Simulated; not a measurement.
**Response to strain in Hf**

The parent structure is Hf in the hcp (Mg type) structure (space group P6_3/mmc, No. 194; relaxed with 0.1 eV smearing).

```
CELL_PARAMETERS angstrom
      3.15810     0.00000     0.00000
     -1.57905     2.73500     0.00000
      0.00000     0.00000     5.00450
ATOMIC_POSITIONS crystal
  Hf 0.66667 0.33333 0.75000
  Hf 0.33333 0.66667 0.25000
```

Cartesian axes are those of the cell as printed.

Strains are applied to the cell and any free atomic positions relax.

The values are results of PBEsol (plane waves to 420 eV, PAW, scalar-relativistic without spin-orbit coupling), not measurements.

Candidates:
(a) uniaxial strain ε_xx = −1.00 %
(b) uniaxial strain ε_xx = −0.50 %
(c) uniaxial strain ε_xx = +2.00 %

Notes on the quantities. energy relative to the base: free energy F.

### Question
Order them by energy relative to the base, lowest first.

### Answer
(b) uniaxial strain ε_xx = −0.50 % (+0.3 meV/atom), (a) uniaxial strain ε_xx = −1.00 % (+1.3 meV/atom), (c) uniaxial strain ε_xx = +2.00 % (+4.7 meV/atom)

Stability against distortions was not tested. All final runs are without spin polarisation.

The program is a code for electronic structure.
